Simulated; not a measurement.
Convergence study of the k-point mesh for Ni3Si (P4mm, 4 atoms in the cell)

```
CELL_PARAMETERS angstrom
      3.52755     0.00000     0.00000
      0.00000     3.52755     0.00000
      0.00000     0.00000     3.52755
ATOMIC_POSITIONS crystal
  Si 0.00000 0.00000 0.01417
  Ni 0.00000 0.50000 0.50000
  Ni 0.50000 0.00000 0.50000
  Ni 0.50000 0.50000 0.00000
```

Computed with PBE (plane waves, PAW).

Base settings: basis.ecutwfc = 420 eV; kpoints.mp_grid.grid = 9 9 9; hamiltonian.xc = pbe; hamiltonian.pseudopotentials = {kind: paw} (the program's default PAW files); scf.occupations.method = gaussian; scf.occupations.width = 0.1 eV.

The second cell is the first with its lattice scaled by 0.98.

Only quantities that move along the ladder and can be compared are tabulated.

The count of work is k-points × plane waves × bands × iterations; it is no time. Core times come from one kind of shared machine, to one figure; runs under 30 s give none.

The starting cell has typed, rounded lattice constants, without a prior relaxation at this level. Its lattice was rescaled by up to half a per cent. One atom was moved a little off its site on purpose. Spin polarisation is off. In the base run, with a pressure of about -4 GPa the cell is away from its equilibrium volume at this level. The program's pressure includes its estimate of the finite-basis (Pulay) stress.

| kpoints.mp_grid.grid | free energy less the last step's (meV/atom) | energy of the compressed cell less the first (meV/atom) | pressure (GPa) | largest difference of a force vector from the last step's (eV/Å) | count of work / last | core time / last (rough) |
|---|---|---|---|---|---|---|
| 2 2 2 | -49.91 | -1.11 | -6.70 | 0.160 | 0.0044 | – |
| 3 3 3 | 35.34 | 16.17 | -2.51 | 0.012 | 0.0039 | – |
| 4 4 4 | -4.90 | 12.05 | -3.50 | 0.002 | 0.010 | – |
| 5 5 5 | -0.91 | 11.47 | -3.64 | 0.005 | 0.012 | – |
| 6 6 6 | 0.36 | 11.83 | -3.55 | 0.002 | 0.022 | – |
| 7 7 7 | -0.95 | 11.55 | -3.62 | 0.001 | 0.022 | – |
| 8 8 8 | 0.39 | 11.70 | -3.58 | 0.000 | 0.042 | – |
| 9 9 9 | 0.05 | 11.71 | -3.58 | 0.000 | 0.042 | – |
| 10 10 10 | -0.14 | 11.65 | -3.60 | 0.000 | 0.070 | – |
| 11 11 11 | 0.10 | 11.70 | -3.58 | 0.000 | 0.070 | – |
| 12 12 12 | -0.01 | 11.69 | -3.59 | 0.000 | 0.11 | – |
| 13 13 13 | -0.01 | 11.67 | -3.59 | 0.000 | 0.11 | 0.1 |
| 16 16 16 | 0.01 | 11.68 | -3.59 | 0.000 | 0.23 | 0.2 |
| 18 18 18 | -0.01 | 11.68 | -3.59 | 0.000 | 0.31 | 0.2 |
| 20 20 20 | 0.00 | 11.68 | -3.59 | 0.000 | 0.40 | 0.3 |
| 25 25 25 | 0.00 | 11.68 | -3.59 | 0.000 | 0.66 | 0.5 |
| 28 28 28 | 0.00 | 11.68 | -3.59 | 0.000 | 1.0 | 1 |

Coarsest kpoints.mp_grid.grid that holds the energy of the compressed cell less the first within 2 meV/atom of the last step, with all finer ones: 4 4 4, at 0.010 of the last step's count of work; the step before is off by 4.5 meV/atom.

Coarsest kpoints.mp_grid.grid that holds the forces within 0.02 eV/Å of the last step, with all finer ones: 3 3 3, at 0.0039 of the last step's count of work; the step before is off by 0.16 eV/Å.

Coarsest kpoints.mp_grid.grid that holds the pressure within 0.1 GPa of the last step, with all finer ones: 4 4 4, at 0.010 of the last step's count of work; the step before is off by 1.1 GPa.

The energy difference between the two cells stays within 1 meV/atom of the last step's from 4 4 4 on, the total only from 5 5 5 on: much of the error is common to both cells and cancels.

Keys are those of the program.
